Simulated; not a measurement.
## By hand: formation energy of Sn3C14 (P6/m) from the elements

This concerns the formation energy of Sn3C14 (P6/m) from the elements. Reaction: 3 Sn (white tin) + 14 C (graphite) → Sn3C14 (P6/m). The sign is products less reactants. The value is per atom of the solid.

Sn3C14 (P6/m), 17 atoms in the cell; this is a structure built by hand that this text hasn't matched to a measured one. Conventional cell: a = 6.499 Å, b = 6.499 Å, c = 7.126 Å, α = 90.00°, β = 90.00°, γ = 120.00°.

The program with PAW potentials; structures come from PBE+D3(BJ) relaxations, nuclei static, no net charge. The program runs with its PAW set soft_1. Other levels take these structures, unless marked own geometry. The lattices are those relaxed with PBE+D3(BJ), so at other levels the solids can be strained, which adds to the spread. Larger cells are relaxed on a coarser mesh till forces fall under 0.03 eV/Å, which some starts already meet. Space groups of crystals are read within 0.01 Å. Spin-orbit coupling is left out.

Total energies of the cells in eV, at zero smearing width. They compare only within one column; the weights balance every element.

```tsv
cell	atoms	weight	r2SCAN+D4	r2SCAN+D4 (own geometry)
Sn3C14 (P6/m)	17	+1	-21637.38084	-21637.42824
Sn (white tin)	2	−3/2	-12077.43633	-12077.43639
C (graphite)	4	−7/2	-1006.95900	-1006.96563
```

r2SCAN+D4: (-21637.38084) − 3/2 × (-12077.43633) − 7/2 × (-1006.95900) = 3.130 eV; dividing by 17 atoms gives 0.18 eV/atom.

r2SCAN+D4 (own geometry): (-21637.42824) − 3/2 × (-12077.43639) − 7/2 × (-1006.96563) = 3.106 eV; dividing by 17 atoms gives 0.18 eV/atom.

What follows from the r2SCAN+D4 value: A formula unit of Sn3C14 has 17 atoms, so it forms with 0.1841 × 17 = 3.130 eV, or 302.0 kJ/mol at 96.485 kJ/mol per eV.
